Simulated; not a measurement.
The starting structures come from a database of crystals and need not be the phases stable at ambient conditions.

 Where the default PAW files enter, the runs use the earlier of the program's two default sets.

Crystal: Ga2HgTe4 (I-4, not sure to be the ambient phase, 7 atoms a cell, 32.8 Å³ an atom); both levels run on this one cell.

Complex bands along the normal of (001) by the program (plane waves, PAW, no spin-orbit coupling). r2SCAN gives a gap of 1.11 eV and a slowest mid-gap decay of 0.116 1/Å.

What does PBE give on the same cell, and what does that do to the current through 2 nm?

Gap 0.76 eV, κ = 0.089 1/Å. The mid-gap transmission through 2 nm changes by exp(2 × 20 × (0.116 − 0.089)) = a factor of 2.9 against r2SCAN.

The program is a quantum-chemistry and plane-wave code.
